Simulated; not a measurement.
Density of states of a (111) slab of KI (cut from a parent of space group no. 225; 16 atoms in the cell).

```
CELL_PARAMETERS angstrom
      9.91932     0.00000     0.00000
      4.95966     8.59039     0.00000
      0.00000     0.00000    18.13570
ATOMIC_POSITIONS crystal
  K  0.75000 0.75000 0.44361
  K  0.25000 0.25000 0.44361
  K  0.75000 0.25000 0.44361
  K  0.25000 0.75000 0.44361
  K  0.41667 0.41667 0.66916
  K  0.91667 0.91667 0.66916
  K  0.41667 0.91667 0.66916
  K  0.91667 0.41667 0.66916
  I  0.91667 0.91667 0.33084
  I  0.41667 0.41667 0.33084
  I  0.91667 0.41667 0.33084
  I  0.41667 0.91667 0.33084
  I  0.58333 0.58333 0.55639
  I  0.08333 0.08333 0.55639
  I  0.58333 0.08333 0.55639
  I  0.08333 0.58333 0.55639
```

Computed with PBE, PAW files (plane waves).

SCF settings: kpoints.mp_grid.grid = 3 3 1; hamiltonian.xc = pbe; hamiltonian.pseudopotentials = {kind: paw} (the program's default PAW files); scf.occupations.method = cold; scf.occupations.width = 0.01 Ry; efield.axis = 3; efield.dipole_correction = true. Keys of the DOS step: output.dos.nscf_kmesh.grid = 5 5 1; output.dos.method = {smearing: {sigma: 0.1}} eV.

The starting cell comes from a database of computed structures (which also holds hypothetical and non-ambient phases and stackings), without a prior relaxation at this level. The slab is cut from that crystal, and its faces are unrelaxed. It is polar, with K on one face and I on the other and no reconstruction to compensate them, so its lack of a gap says nothing about bulk KI, an insulator. Some electron density reaches far into the vacuum, so states near and above zero can depend on the vacuum's width. Its lattice was rescaled in the plane by a random factor within 2.5 % of one. Spin-orbit coupling is off. Spin polarisation is off, though cut faces can carry moments; the slab shows no gap.

Total DOS (both spins), as means of the tabulated values in each energy bin; the zero is the program's Fermi level or highest filled level, and the curve is cut to this window:

(E (eV), states/eV/cell): (-7.80, 0.00); (-7.40, 0.00); (-7.00, 0.00); (-6.60, 0.00); (-6.20, 0.00); (-5.80, 0.00); (-5.40, 0.00); (-5.00, 0.00); (-4.60, 0.00); (-4.20, 0.00); (-3.80, 0.17); (-3.40, 17.8); (-3.00, 31.4); (-2.60, 10.6); (-2.20, 0.00); (-1.80, 0.00); (-1.40, 0.00); (-1.00, 1.41); (-0.60, 22.3); (-0.20, 36.1); (0.20, 7.16); (0.60, 4.24); (1.00, 4.67)

Around zero the curve holds about 19 states/eV/cell.

Keys are those of the program.
